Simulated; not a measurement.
Base system: CsSnBr₃ in the cubic perovskite structure (space group Pm-3m, No. 221; a = 5.764 Å).

Perturbation: every Br is replaced by I; the structure is relaxed again.

Levels (PAW): PBEsol (420 eV, spin-orbit coupling left out); PBEsol+SOC (420 eV, with spin-orbit coupling).

The geometry is relaxed with PBEsol.

```
Property                         Result
--------------------------  -----------
PBEsol smallest direct gap      0.10 eV
PBEsol band gap                 0.10 eV
PBEsol gap character        direct at R
```

Task: What does PBEsol+SOC give at this geometry for the smallest direct gap, band gap and gap character?

Result: The smallest direct gap rises by 0.18 eV, from 0.10 eV to 0.28 eV; the band gap goes up by 0.13 eV (0.10 eV → 0.23 eV); the gap character becomes indirect, R → R–M (17 % along) (PBEsol: direct at R).

Single points use the geometry relaxed with PBEsol. The spin-orbit shifts are approximate. Spin-orbit coupling, missing from the scalar runs, can matter with I. Whether these cells are dynamically stable was not tested. Many cubic perovskites are stable only at high temperature; tilts and polar distortions were not tested. The zero or small gap of CsSnI3 and CsSnBr3 can change with the level of theory.
